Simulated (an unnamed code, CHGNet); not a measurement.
**InSe (P-6m2, No. 187; structure not from a measured cell): properties by level of theory**

```tsv
level (code)	equilibrium lattice constant a (Å)	lattice parameter c (Å)
CHGNet-r²SCAN (CHGNet)	4.161	16.536
PBE (unnamed code)	?	?
PBEsol (unnamed code)	4.009	16.853
PBE-D4 (unnamed code)	4.034	16.562
```

**Question.** What belongs in the gaps?

**Answer.** 
- PBE (unnamed code), equilibrium lattice constant a (Å): 4.087
- PBE (unnamed code), lattice parameter c (Å): 18.601

Caveats: the relaxation could not lower the start's symmetry, so the cell can be a saddle point above a distorted one (CHGNet-r²SCAN, PBE, PBEsol, PBE-D4). The unnamed code's density-functional and Hartree–Fock values are scalar-relativistic unless marked +SOC, with PAW data made under PBE.

The computed numbers hold no vibrational or temperature effects.
